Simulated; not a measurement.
Input:

```
RbCl
1.0
    4.73608     0.00000     0.00000
    0.00000     4.73608     0.00000
    0.00000     0.00000    15.00000
Cl Rb
1 1
Cartesian
  1.18402  -1.18402   7.50000
  3.55206   1.18402   7.50000
```

No spin polarisation.

Computed with PBE (PAW; 420 eV plane waves; without spin-orbit coupling). Γ-centred 7×7×1 mesh, Fermi–Dirac width 0.05 eV. The cell is a slab with vacuum along z.

Problem. Predict the smallest direct gap, band gap and gap character.

Solution. The smallest direct gap comes out as 4.47 eV and the band gap is 4.44 eV. The gap character comes out as indirect, M → Γ.

No phonon test of stability was made. The cell was made from RbCl in the rock salt structure (space group Fm-3m, No. 225) by this change: a free-standing slab of 1 layer (2 atoms, 2 a layer) is cut normal to the z axis, with 15 Å of vacuum and the in-plane cell held at bulk; forces were under the threshold from the start, so the atoms kept their bulk positions.
